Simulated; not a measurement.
Data:

End structure of the (111)A surface of zinc-blende InP, In-terminated, 2x2 In vacancy (bottom of the slab: 3 H on 4 bottom sites):

```xyz
34
Lattice="8.4287 0.0000 0.0000 -4.2144 7.2995 0.0000 0.0000 0.0000 29.0000" Properties=species:S:1:pos:R:3 pbc="T T T"
P      0.0293    -0.0169     9.8054
P      4.1850    -0.0169     9.8054
P     -2.1072     3.6837     9.8042
P      2.1072     3.6497     9.2827
In     2.1072     1.4080    10.4872
In     6.3215     1.2169    10.5050
In     0.1655     4.7706    10.4866
In     4.0488     4.7706    10.4866
P      2.1072     1.2166    13.0694
P      6.3215     1.2166    13.0694
P      0.0000     4.8663    13.0694
P      4.2144     4.8663    13.0694
In     0.0000     2.4332    13.9296
In     4.2144     2.4332    13.9296
In    -2.1072     6.0829    13.9296
In     2.1072     6.0829    13.9296
P      0.0056     2.4278    16.5035
P      4.2087     2.4278    16.5035
P     -2.1072     6.0915    16.5032
P      2.1072     6.0857    16.5185
In     0.0109     0.0074    17.4169
In     4.2034     0.0074    17.4169
In    -2.1072     3.6488    17.3277
In     2.1072     3.6371    17.4100
P      0.2535     0.1447    20.0295
P      3.9609     0.1447    20.0295
P     -2.1072     3.6490    19.9582
P      2.1072     3.3554    20.0228
In     6.3215     1.0324    20.1339
In     0.1590     4.9561    20.1319
In     4.0553     4.9561    20.1319
H     -0.0257     0.0147     8.3804
H      4.2400     0.0147     8.3804
H     -2.1072     3.6204     8.3793
```

Set-up: 34 atoms, 12.6 Å thick at the start with caps and adatoms (thin: gaps and levels are the slab's own); mesh 3x3x1; 0.025 eV smearing; dipole correction on; single point; on the structure that PBE left under its start's symmetry; no spin, no spin-orbit, no U. It is one candidate, not shown to be the stable structure of the face.

Task: Estimate the gap of the slab on its k-mesh that r2SCAN, at the PBE geometry run with an electronic-structure code returns for this input.

Result: 1.16 eV

Task: What highest filled level below the top vacuum level does r2SCAN, at the PBE geometry give?

Result: 4.61 eV
